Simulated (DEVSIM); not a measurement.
Device: TiN/ZrO2/SiO2/n-Si capacitor, at 300 K.

| layer (left to right) | material | thickness (nm) | Nd (cm⁻³) |
|---|---|---|---|
| 1 | ZrO2 | 2.70 | - |
| 2 | SiO2 | 0.770 | - |
| 3 | Si | 380 | 2.3e18 |

Metal gate on the left, work function 4.7 eV. Fixed charge at the semiconductor interface 0 cm⁻² (in units of +e); interface traps 3e11 cm⁻² eV⁻¹, uniform in energy, neutral level at 0.7 of the gap above the valence band.

This is a model device: material constants are rounded textbook-type values typed into the input, and sizes, dopings and lifetimes were drawn at random. Values at 300 K.

```tsv
parameter	ZrO2	SiO2	Si
gap (eV)	5.7	9	1.124
affinity (eV)	2.6	0.9	4.05
permittivity	25	3.9	11.7
Nc (cm⁻³)	-	-	2.86e19
Nv (cm⁻³)	-	-	3.1e19
```

Simulated with DEVSIM: 1D Poisson equation in equilibrium, Boltzmann statistics, complete ionisation; no quantum confinement or tunnelling. Metal contacts follow the ideal Schottky-Mott rule: no Fermi-level pinning, no interface dipoles.

Tabulate band edges, carrier densities and field at -0.2 V on the gate.

Energies count from the Fermi level of the right contact; mesh points crowd at the junctions.

| x (μm) | Ec (eV) | Ev (eV) | n (cm⁻³) | p (cm⁻³) | field (V/cm) |
|---|---|---|---|---|---|
| 0.000 | 2.300 | -3.400 | < 1e2 | < 1e2 | -290000 |
| 0.0007013 | 2.279 | -3.421 | < 1e2 | < 1e2 | -290000 |
| 0.001484 | 2.256 | -3.444 | < 1e2 | < 1e2 | -290000 |
| 0.002218 | 2.235 | -3.465 | < 1e2 | < 1e2 | -290000 |
| 0.003010 | 3.859 | -5.141 | < 1e2 | < 1e2 | -1900000 |
| 0.003359 | 3.793 | -5.207 | < 1e2 | < 1e2 | -1900000 |
| 0.004174 | 0.582 | -0.542 | 4.7e9 | 2.5e10 | -590000 |
| 0.006363 | 0.461 | -0.663 | 5.1e11 | 2.3e8 | -510000 |
| 0.009749 | 0.308 | -0.816 | 1.9e14 | 600000 | -390000 |
| 0.01551 | 0.140 | -0.984 | 1.3e17 | 930 | -190000 |
| 0.02652 | 0.067 | -1.057 | 2.1e18 | < 1e2 | -7500 |
| 0.05486 | 0.065 | -1.059 | 2.3e18 | < 1e2 | ≈ 0 |
| 0.09549 | 0.065 | -1.059 | 2.3e18 | < 1e2 | ≈ 0 |
| 0.1675 | 0.065 | -1.059 | 2.3e18 | < 1e2 | ≈ 0 |
| 0.2838 | 0.065 | -1.059 | 2.3e18 | < 1e2 | ≈ 0 |
| 0.3278 | 0.065 | -1.059 | 2.3e18 | < 1e2 | ≈ 0 |
| 0.3526 | 0.065 | -1.059 | 2.3e18 | < 1e2 | ≈ 0 |
| 0.3672 | 0.065 | -1.059 | 2.3e18 | < 1e2 | ≈ 0 |
| 0.3766 | 0.065 | -1.059 | 2.3e18 | < 1e2 | ≈ 0 |
| 0.3801 | 0.065 | -1.059 | 2.3e18 | < 1e2 | ≈ 0 |
| 0.3822 | 0.065 | -1.059 | 2.3e18 | < 1e2 | ≈ 0 |
| 0.3835 | 0.065 | -1.059 | 2.3e18 | < 1e2 | ≈ 0 |
